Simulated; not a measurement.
Starting structure for the (10-13) surface of hcp Re in its 1x1 cell, outermost plane spacing 0.21 Å in the ideal cut.

```yaml
crystal:
  lattice:
    - [2.77572, 0.00000, 0.00000]
    - [-1.38786, 8.49034, 0.00000]
    - [0.00000, 0.00000, 26.50000]
  atoms:
    - { symbol: Re, position: [0.26478, 0.52956, 0.30451] }
    - { symbol: Re, position: [0.49474, 0.98948, 0.31249] }
    - { symbol: Re, position: [0.64454, 0.28907, 0.35238] }
    - { symbol: Re, position: [0.87450, 0.74899, 0.36036] }
    - { symbol: Re, position: [0.02430, 0.04859, 0.40026] }
    - { symbol: Re, position: [0.25426, 0.50851, 0.40824] }
    - { symbol: Re, position: [0.40405, 0.80811, 0.44813] }
    - { symbol: Re, position: [0.63401, 0.26803, 0.45611] }
    - { symbol: Re, position: [0.78381, 0.56763, 0.49601] }
    - { symbol: Re, position: [0.01377, 0.02755, 0.50399] }
    - { symbol: Re, position: [0.16357, 0.32714, 0.54389] }
    - { symbol: Re, position: [0.39353, 0.78706, 0.55187] }
    - { symbol: Re, position: [0.54333, 0.08666, 0.59176] }
    - { symbol: Re, position: [0.77329, 0.54658, 0.59974] }
    - { symbol: Re, position: [0.92309, 0.84618, 0.63964] }
    - { symbol: Re, position: [0.15305, 0.30610, 0.64762] }
    - { symbol: Re, position: [0.30285, 0.60569, 0.68751] }
    - { symbol: Re, position: [0.53281, 0.06561, 0.69549] }
```

All values below come from PBE (plane waves to 420 eV, PAW).

Slab: 18 atoms, 10.4 Å thick at the start (thin: gaps and levels are the slab's own); k 14x5x1, smearing 0.1 eV, dipole-corrected; all atoms relaxed; held to the part of the start's symmetry that mesh and held atoms allow; no spin, no spin-orbit, no U.

Question: Which atoms move most when this structure relaxes, how far, and what energy is gained?

Answer: the energy falls by 1.24 eV. Moves over a fifth of the largest (Å, atoms counted from 1):

```csv
atom,Δx,Δy,Δz
Re1,0.00,0.02,0.22
Re18,0.00,-0.02,-0.22
Re2,0.00,0.09,0.18
Re17,0.00,-0.09,-0.18
Re4,0.00,0.04,-0.04
Re15,0.00,-0.04,0.04
Re3,0.00,0.00,-0.05
Re16,0.00,0.00,0.05
```

Path of the relaxation:

```tsv
step	E − E_final (eV)	largest force component (eV/Å)
1	1.241	2.517
2	0.107	0.736
3	0.044	0.212
4	0.005	0.120
5	0.002	0.066
6	0.000	0.011
7	0.000	0.011
```
